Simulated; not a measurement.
# PBE against r2SCAN: ZnS, 7 layers

Consider ZnS in the zinc blende structure (space group F-43m, No. 216; a = 5.4435 Å). Axes: x, y, z lie along the cube axes.

(Cell as relaxed with PBE.)

Levels (PAW, earlier PAW set): PBE (420 eV, no spin-orbit coupling); r2SCAN (500 eV, spin-orbit coupling left out).

Each level relaxes its own structure.

| base | PBE | r2SCAN |
|---|---|---|
| volume per atom | 20.16 Å³ | 19.58 Å³ |
| lattice parameter a | 544.3 pm | 539.0 pm |
| band gap | 2.01 eV | 2.70 eV |

The change: a free-standing slab of 7 layers (14 atoms, 2 a layer) is cut normal to [110], with 15 Å of vacuum and the in-plane cell held at bulk.

| quantity | PBE | r2SCAN |
|---|---|---|
| excess energy per area of both faces (slab less bulk energy over the cell's area: twice a surface energy) | 0.83 J/m² | ___ |
| band gap | 2.25 eV | ___ |
| valence-band top at Γ (three highest levels, from the VBM) | 0.00, -0.09, -0.14 eV | ___ |

Q: Predict the r2SCAN column.

A: 
- excess energy per area of both faces (slab less bulk energy over the cell's area: twice a surface energy), r2SCAN: 1.10 J/m²
- band gap, r2SCAN: 2.88 eV
- valence-band top at Γ (three highest levels, from the VBM), r2SCAN: 0.00, -0.08, -0.14 eV

PBE's excess energy per area of both faces lies 0.27 J/m² below r2SCAN's; PBE's band gap lies 0.623 eV below r2SCAN's. Neither level is exact; r2SCAN is the comparison here, not a measurement.

Slab and bulk use different k-meshes, which limits the precision of the excess energy. Semilocal Kohn–Sham gaps tend to fall short of experiment. Whether these cells are dynamically stable was not tested.
